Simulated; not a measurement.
# A computed series for Cs2AgBiBr6: response to strain

The reference is Cs2AgBiBr6 (space group Fm-3m, No. 225).

```
CELL_PARAMETERS angstrom
      0.00000     5.49816     5.49816
      5.49816     0.00000     5.49816
      5.49816     5.49816     0.00000
ATOMIC_POSITIONS crystal
  Bi 0.00000 0.00000 0.00000
  Ag 0.50000 0.50000 0.50000
  Cs 0.25000 0.25000 0.25000
  Cs 0.75000 0.75000 0.75000
  Br 0.25545 0.74455 0.25545
  Br 0.25545 0.74455 0.74455
  Br 0.74455 0.25545 0.74455
  Br 0.74455 0.25545 0.25545
  Br 0.25545 0.25545 0.74455
  Br 0.74455 0.74455 0.25545
```

Cartesian axes are those of the cell as printed.

Strains are applied to the cell and any free atomic positions relax; under biaxial strain the out-of-plane vector relaxes too.

Computed with LDA (PAW; 420 eV plane waves; Γ-centred 5×5×5 k-mesh; without spin-orbit coupling). This mesh leaves out the zone-boundary points X and L, where the edges of the indirect gap lie, so gaps sampled on it are upper bounds, and their small changes with strain are uncertain.

Notes on the quantities. pressure: mean of the normal stresses, compression positive.

```json
[
 {"case": "base", "smallest direct gap": "2.20 eV", "ratio −ε⊥/ε∥": "–", "pressure": "-0.01 GPa", "band gap": "0.94 eV"},
 {"case": "biaxial strain +0.75 %, plane normal [001], relaxed out of plane", "smallest direct gap": "2.21 eV", "ratio −ε⊥/ε∥": "–", "pressure": "?", "band gap": "?"},
 {"case": "biaxial strain +1.50 %, plane normal [001], relaxed out of plane", "smallest direct gap": "2.22 eV", "ratio −ε⊥/ε∥": "0.66", "pressure": "-0.58 GPa", "band gap": "0.86 eV"},
 {"case": "biaxial strain +2.25 %, plane normal [001], relaxed out of plane", "smallest direct gap": "2.24 eV", "ratio −ε⊥/ε∥": "?", "pressure": "-0.82 GPa", "band gap": "0.84 eV"},
 {"case": "biaxial strain +3.00 %, plane normal [001], relaxed out of plane", "smallest direct gap": "2.25 eV", "ratio −ε⊥/ε∥": "0.63", "pressure": "-1.02 GPa", "band gap": "0.83 eV"}
]
```

### Question
What belongs in the blanks?

### Answer

- biaxial strain +0.75 %, plane normal [001], relaxed out of plane, pressure: -0.31 GPa
- biaxial strain +0.75 %, plane normal [001], relaxed out of plane, band gap: 0.90 eV
- biaxial strain +2.25 %, plane normal [001], relaxed out of plane, ratio −ε⊥/ε∥: 0.64

With Bi present, leaving out spin-orbit coupling can change the band edges. Stability against distortions was not tested.
